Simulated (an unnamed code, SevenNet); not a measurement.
**How the lattice constant a of HgTe (P3₁21, No. 152, 6 atoms in the cell; start mp-358; a measured phase of this formula has another space group) moves with the method**

No measured value is used here.

```csv
level (code),value (Å)
SevenNet-l3i5,4.690
LDA (unnamed code),[?]
PBE (unnamed code),4.741
PBE-D4 (unnamed code),4.521
r²SCAN+rVV10 (unnamed code),4.557
```

**Question.** Fill in the missing entries.

**Answer.** 
- LDA (unnamed code), value (Å): 4.437

Density-functional levels without +SOC have no spin–orbit coupling. SevenNet-l3i5, PBE, PBE-D4: the relaxation could not lower the start's symmetry, so the cell can be a saddle point above a distorted one. Cutoffs differ between the levels. The unnamed code's density-functional and Hartree–Fock values are scalar-relativistic unless marked +SOC, with PAW data made under PBE.

Machine-learned potentials (SevenNet-l3i5) are trained on DFT data: a solid inside that data is no test of them.

A start named mp-… is a Materials Project structure, which need not be a measured phase.
